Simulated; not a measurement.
Functionals compared on NH2 on the 1x1 (101) surface of anatase TiO2 (cut with top plane O), one in a 2x1 cell, started at the site 'bridge O-O (span 2.8 Å)', in the program (plane waves, PAW). The structure was relaxed with PBE; the other rows are single points on it, each with its references at the same level. Cutoff 420 eV (500 eV for r2SCAN). The points keep PBE's geometry, so the relaxation of a polaron and the settling of charge on one site are left out.

Host crystal: anatase TiO2, with a band gap (PBE, scalar-relativistic without spin-orbit coupling).

Model: 39-atom slab, 9.4 Å thick at the start under the adsorbate (thin: gaps and levels are the slab's own), 3x4x1 mesh, Fermi-Dirac 0.01 eV, dipole correction, 14 atoms held, the rest relaxed; no symmetry held; spin-polarised, ending with about 1.0 μB a cell; orders that need a larger cell were not tried, no spin-orbit, no U, no dispersion correction. At the end it is bonded to Ti. In PBE it is, or lies within 0.03 eV of, the lowest of the starts that converged. These notes are the PBE run's. RPBE: The program's check for a lower electronic state was not made. r2SCAN: The program's check for a lower electronic state was not made. Adsorption energies are against NH3(g) − ½ H2(g). A negative adsorption energy means that the adsorbate is more stable on the surface than in its reference.

| functional | adsorption energy (eV) | gap of the slab on its k-mesh (eV) | highest filled level below the top vacuum level (eV) | magnetic moment of the cell (μB) | rough cost of the single point |
|---|---|---|---|---|---|
| PBE | 1.99 | 1.36 | 5.82 | 1.00 | – |
| RPBE | 2.09 | 1.39 | 5.70 | 1.00 | roughly 13 core-minutes |
| r2SCAN | (withheld) | (withheld) | (withheld) | 1.00 | about 24 core-minutes (a rough figure) |

**Question.** Complete the blanks.

**Answer.** 
- r2SCAN, adsorption energy (eV): 1.70
- r2SCAN, gap of the slab on its k-mesh (eV): 2.16
- r2SCAN, highest filled level below the top vacuum level (eV): 5.96

The program is an electronic-structure code.
